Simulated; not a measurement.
A free linear chain of Li atoms, stretched and compressed along its axis from its relaxed period of 5.968 Å, which holds two evenly spaced atoms, atoms relaxed at each length.

All values below come from PBE (plane waves to 420 eV, PAW). Mesh 1×1×52. No spin polarisation, so a magnetic state wasn't tested. Periodic along z alone, with about 11 Å of vacuum beside it. A hypothetical model. It keeps the symmetry and period of its start, so it need not be a minimum against all distortions. Pairing along the axis, which can open a gap, is among the distortions not tried. Buckling under compression is shut out by symmetry and the short period. Energies are free energies at a Fermi–Dirac width of 0.02 eV, from the unstrained cell.

```csv
strain (%),energy (meV a period),axial force (nN)
-3.0,+7,-0.13
-1.5,(withheld),(withheld)
0.0,0,-0.01
+1.5,+1,+0.04
+3.0,(withheld),(withheld)
```

**Question.** What belongs in the gaps?

**Answer.** 
- +3.0, energy (meV a period): +5
- +3.0, axial force (nN): +0.09
- -1.5, energy (meV a period): +2
- -1.5, axial force (nN): -0.07
